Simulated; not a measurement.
## GaSe, response to strain

Start from GaSe in the beta-GaS type structure (space group P6_3/mmc, No. 194; a = 3.7694 Å, c = 15.9642 Å; layered, stacked along the Cartesian z axis). Axes: x lies along a and z along c of the hexagonal cell.

Strains are applied to the cell and any free atomic positions relax; under biaxial strain the out-of-plane vector relaxes too.

All numbers come from PBE-D3(BJ) (PAW; 420 eV plane waves; spin-orbit coupling left out), earlier PAW set.

Notes on the quantities. energy relative to the base: free energy F; pressure: mean of the normal stresses, compression positive.

```json
[
 {"change": "base", "electron mass": "0.095 mₑ along c, 0.12 mₑ across (at Γ)", "volume per atom": "24.55 Å³", "band gap": "0.87 eV", "energy relative to the base": "0 meV/atom", "pressure": "0.00 GPa"},
 {"change": "biaxial strain −0.88 %, plane normal [001], relaxed out of plane", "electron mass": "0.11 mₑ out of plane, 0.12 mₑ in plane (at Γ)", "volume per atom": "24.23 Å³", "band gap": "1.07 eV", "energy relative to the base": "–", "pressure": "0.68 GPa"},
 {"change": "biaxial strain +1.48 %, plane normal [001], relaxed out of plane", "electron mass": "0.068 mₑ out of plane, 0.11 mₑ in plane (at Γ)", "volume per atom": "25.09 Å³", "band gap": "0.53 eV", "energy relative to the base": "–", "pressure": "(withheld)"},
 {"change": "isotropic strain −0.94 %", "electron mass": "–", "volume per atom": "23.87 Å³", "band gap": "0.99 eV", "energy relative to the base": "+2.2 meV/atom", "pressure": "(withheld)"},
 {"change": "isotropic strain +3.27 %", "electron mass": "0.087 mₑ along c, 0.11 mₑ across (at Γ)", "volume per atom": "27.04 Å³", "band gap": "0.49 eV", "energy relative to the base": "+22 meV/atom", "pressure": "-2.58 GPa"},
 {"change": "uniaxial strain ε_yy = −0.83 %", "electron mass": "0.100 mₑ along z, 0.12 mₑ across (at Γ)", "volume per atom": "24.35 Å³", "band gap": "0.95 eV", "energy relative to the base": "+0.5 meV/atom", "pressure": "0.35 GPa"},
 {"change": "uniaxial strain ε_yy = +3.09 %", "electron mass": "0.12 mₑ along x, 0.11 mₑ along y, 0.074 mₑ along z (at Γ)", "volume per atom": "25.31 Å³", "band gap": "0.57 eV", "energy relative to the base": "+6.4 meV/atom", "pressure": "-1.19 GPa"},
 {"change": "uniaxial strain ε_zz = −5.63 %", "electron mass": "0.054 mₑ along z, 0.11 mₑ across (at Γ)", "volume per atom": "23.17 Å³", "band gap": "0.52 eV", "energy relative to the base": "+13 meV/atom", "pressure": "(withheld)"},
 {"change": "uniaxial strain ε_zz = −1.25 %", "electron mass": "0.085 mₑ along z, 0.12 mₑ across (at Γ)", "volume per atom": "24.25 Å³", "band gap": "0.79 eV", "energy relative to the base": "+0.5 meV/atom", "pressure": "(withheld)"}
]
```

### Question
Complete the table.

### Answer

- biaxial strain +1.48 %, plane normal [001], relaxed out of plane, pressure: -1.03 GPa
- isotropic strain −0.94 %, pressure: 1.05 GPa
- uniaxial strain ε_zz = −5.63 %, pressure: 1.79 GPa
- uniaxial strain ε_zz = −1.25 %, pressure: 0.26 GPa

Masses are band curvatures over ±0.01 Å⁻¹ around the edge. No phonon test of stability was made.
